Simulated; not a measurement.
fcc Al (1 1 1) on alpha quartz (0 0 1) (film strained to the substrate, faces as cut)

A periodic stack without vacuum, fcc Al (1 1 1) on alpha quartz (0 0 1) (film strained to the substrate, faces as cut): substrate slab Si9O18, film Al12, surface cells [[1, 0], [0, 1]] and [[1, -2], [1, 1]], film strained by +1.4 and +1.4 %, faces O/O and Al/Al as cut (like faces can put a slab off its formula).

The start was prepared with a machine-learned potential, and the result is one local minimum, with the in-plane cell held and forces under 0.04 eV/Å; the film can end far from its bulk form.

These are PBE (plane waves to 420 eV, PAW) values and carry that method's errors. Scalar-relativistic, without spin–orbit coupling; the runs are not spin-polarised; PBE gaps are too small against experiment. Its k-point mesh 7×7×1, Fermi–Dirac width 0.05 eV.

* **interface area**: 21.8 Å²
* **period**: 26.12 Å
* **gaps between the outermost planes at the two interfaces**: 1.73 and 1.72 Å
* **Al–Si contacts across the interfaces within 1.22 times the sum of covalent radii**: 2, mean 2.55 Å
* **Al–O contacts across the interfaces within 1.22 times the sum of covalent radii**: 2, mean 1.77 Å
* **hole barrier (PBE)**: 2.73 eV
* **electron barrier (PBE)**: 2.95 eV

```yaml
crystal:
  lattice:
    - [5.02110, 0.00035, -0.01642]
    - [-2.51018, 4.34331, 0.21611]
    - [0.12178, 1.63830, 26.23132]
  atoms:
    - { symbol: Si, position: [0.10975, 0.61203, 0.05471] }
    - { symbol: Si, position: [0.56475, 0.57847, 0.19490] }
    - { symbol: Si, position: [0.53616, 0.09843, 0.12464] }
    - { symbol: O, position: [0.37403, 0.53370, 0.03659] }
    - { symbol: O, position: [0.64018, 0.91402, 0.16698] }
    - { symbol: O, position: [0.80874, 0.28727, 0.07947] }
    - { symbol: O, position: [0.87300, 0.62331, 0.22206] }
    - { symbol: O, position: [0.46511, 0.33213, 0.15272] }
    - { symbol: O, position: [0.22497, 0.84990, 0.09899] }
    - { symbol: Si, position: [0.01722, 0.48609, 0.26539] }
    - { symbol: Si, position: [0.49209, 0.43766, 0.40597] }
    - { symbol: Si, position: [0.47018, 0.96182, 0.33568] }
    - { symbol: O, position: [0.28338, 0.44487, 0.23829] }
    - { symbol: O, position: [0.56432, 0.77381, 0.37899] }
    - { symbol: O, position: [0.75280, 0.14993, 0.29238] }
    - { symbol: O, position: [0.79887, 0.47861, 0.43313] }
    - { symbol: O, position: [0.39804, 0.19907, 0.36263] }
    - { symbol: O, position: [0.16104, 0.72448, 0.30878] }
    - { symbol: Si, position: [0.94657, 0.34564, 0.47651] }
    - { symbol: Si, position: [0.45829, 0.31403, 0.61635] }
    - { symbol: Si, position: [0.39652, 0.82690, 0.54672] }
    - { symbol: O, position: [0.21007, 0.30055, 0.44932] }
    - { symbol: O, position: [0.47860, 0.63839, 0.59224] }
    - { symbol: O, position: [0.68667, 0.01015, 0.50456] }
    - { symbol: O, position: [0.80189, 0.39183, 0.63334] }
    - { symbol: O, position: [0.33340, 0.07694, 0.57187] }
    - { symbol: O, position: [0.09292, 0.59275, 0.51856] }
    - { symbol: Al, position: [0.15948, 0.04953, 0.70188] }
    - { symbol: Al, position: [0.86553, 0.40166, 0.69944] }
    - { symbol: Al, position: [0.50286, 0.72352, 0.70746] }
    - { symbol: Al, position: [0.13141, 0.31227, 0.79142] }
    - { symbol: Al, position: [0.80853, 0.64576, 0.79186] }
    - { symbol: Al, position: [0.47347, 0.99415, 0.79068] }
    - { symbol: Al, position: [0.11764, 0.59115, 0.88072] }
    - { symbol: Al, position: [0.76844, 0.90916, 0.87866] }
    - { symbol: Al, position: [0.43461, 0.25222, 0.87728] }
    - { symbol: Al, position: [0.05845, 0.85534, 0.96866] }
    - { symbol: Al, position: [0.74038, 0.19182, 0.96256] }
    - { symbol: Al, position: [0.40937, 0.50037, 0.97083] }
```
